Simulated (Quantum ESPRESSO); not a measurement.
**Parameter sweep on a (111) slab of Tl (cut from a parent of space group no. 194; 6 atoms in the cell)**

```
CELL_PARAMETERS angstrom
      5.91279     0.00000     0.00000
      2.95640     5.76986     0.00000
      0.00000     0.00000    20.17600
ATOMIC_POSITIONS crystal
  Tl 0.02139 0.16556 0.43791
  Tl 0.91618 0.70931 0.39651
  Tl 0.56515 0.07804 0.52070
  Tl 0.45993 0.62180 0.47930
  Tl 0.10890 0.99053 0.60349
  Tl 0.00369 0.53429 0.56209
```

Base run A: PBE, GBRV 1.5 ultrasoft (PBE) pseudopotentials (Quantum ESPRESSO), self-consistent single point.

Its settings: ecutwfc = 40 Ry; ecutrho = 200 Ry; occupations = smearing; smearing = gaussian; degauss = 0.0099958 Ry; potentials = {Tl: tl_pbe_v1.2.uspp.F.UPF}; K_POINTS = automatic 3 3 1 0 0 0; conv_thr = 1e-10 Ry; mixing_beta = 0.3.

The starting cell comes from a database of computed structures (which also holds hypothetical and non-ambient phases and stackings), without a prior relaxation at this level. The slab is cut from that crystal, and its faces are unrelaxed. Its lattice was rescaled in the plane by a random factor within 2.5 % of one. Without a gap this mesh is coarse (it stands for a supercell whose shortest in-plane vector is 18 Å).

Runs:
- B: input_dft: default → pw91 [PW91]
- C: input_dft: default → wc [Wu-Cohen GGA]
- D: input_dft: default → b86bpbe [B86bPBE]
- E: input_dft: default → vdw-df [vdW-DF]
- F: input_dft: default → vdw-df2 [vdW-DF2]
- G: input_dft: default → vdw-df-cx [vdW-DF-cx]
- H: input_dft: default → vdw-df-obk8 [optB88-vdW]
- I: input_dft: default → vdw-df-ob86 [optB86b-vdW]

Task: What does run B change against A?

Result: The largest force goes from 0.392 to 0.381 eV/Å.

Task: What does run I change against A?

Result: The largest force goes from 0.392 to 0.295 eV/Å.

```csv
run,largest force (eV/Å)
A,0.392
B,0.381
C,0.241
D,0.419
E,0.560
F,0.695
G,0.248
H,0.348
I,0.295
```
